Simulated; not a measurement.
Cell and atoms of amorphous Hf18O35F2: The frame is taken from the quench, at a set temperature of 300 K (mean kinetic temperature of the stretch 366 K), run with the CHGNet potential and a short-range wall. O and F atoms were pushed apart under 1.9 Å during the dynamics, to hinder bonds among them. The volume is set by the preparation, not predicted. It is a model cell: composition and starting density were chosen by hand, and all elements were melted together. The stretch lasted under a few ps.

```
Hf18F2O35
1.0
    8.93303     0.00000     0.00000
    0.00000     8.93303     0.00000
    0.00000     0.00000     8.93303
Hf O F
18 35 2
Direct
  0.02935   0.98303   0.13178
  0.23468   0.56186   0.70251
  0.28658   0.71758   0.08168
  0.52716   0.63846   0.42704
  0.52164   0.82729   0.77479
  0.33311   0.01316   0.40360
  0.90909   0.82720   0.77645
  0.02571   0.44433   0.96572
  0.21236   0.13586   0.79715
  0.97504   0.64479   0.35774
  0.74832   0.94886   0.45597
  0.64710   0.46237   0.76854
  0.51807   0.28824   0.52237
  0.82205   0.26817   0.25632
  0.45234   0.05381   0.05366
  0.67463   0.64149   0.08840
  0.42976   0.38414   0.15936
  0.80284   0.15276   0.87694
  0.52691   0.90058   0.43332
  0.55104   0.48116   0.97461
  0.42708   0.02302   0.81705
  0.13984   0.36298   0.79026
  0.71248   0.95257   0.70685
  0.22247   0.49505   0.09600
  0.53236   0.83522   0.02216
  0.19821   0.96303   0.97889
  0.88922   0.56912   0.08538
  0.94622   0.42228   0.34678
  0.96052   0.22697   0.07142
  0.41385   0.45011   0.39132
  0.70835   0.68028   0.82142
  0.34752   0.91075   0.20777
  0.89635   0.79559   0.53373
  0.64176   0.23247   0.72984
  0.33862   0.68378   0.87084
  0.87348   0.92422   0.97894
  0.66286   0.15360   0.06160
  0.13581   0.59526   0.50556
  0.74458   0.72861   0.30282
  0.72287   0.17420   0.44934
  0.42916   0.44379   0.68497
  0.65940   0.50016   0.53709
  0.87362   0.01190   0.28208
  0.99797   0.05427   0.75514
  0.04020   0.63288   0.82469
  0.08687   0.76924   0.20093
  0.84195   0.37383   0.84761
  0.34337   0.24269   0.99624
  0.65584   0.42700   0.22277
  0.46368   0.63597   0.20287
  0.35171   0.15295   0.58655
  0.41157   0.72768   0.60919
  0.45417   0.18362   0.28617
  0.19142   0.94112   0.58435
  0.14298   0.11805   0.32054
```

Calculation: PBE, scalar-relativistic without spin-orbit coupling (plane waves to 420 eV, PAW). Sampling: the zone centre alone; Fermi-Dirac width 0.02 eV; no spin polarisation.

**Question.** What static pressure (without the ions' kinetic part) does the frame have on this sampling and cutoff?

**Answer.** 0.78 GPa

**Question.** Which atoms bear the largest forces, and how large is the r.m.s. force component?

**Answer.** O22 (2.28 eV/Å along [0.58, -0.73, -0.36]), Hf9 (2.17 eV/Å along [0.74, -0.43, -0.51]), O25 (1.95 eV/Å along [0.57, -0.20, -0.80]), Hf14 (1.93 eV/Å along [-0.74, 0.41, 0.53]), Hf18 (1.88 eV/Å along [-0.80, -0.19, -0.57]), Hf8 (1.72 eV/Å along [-0.08, 0.29, 0.95]), Hf7 (1.69 eV/Å along [0.06, -0.54, -0.84]), Hf6 (1.67 eV/Å along [-0.53, -0.02, 0.85]). The r.m.s. component is 0.71 eV/Å.
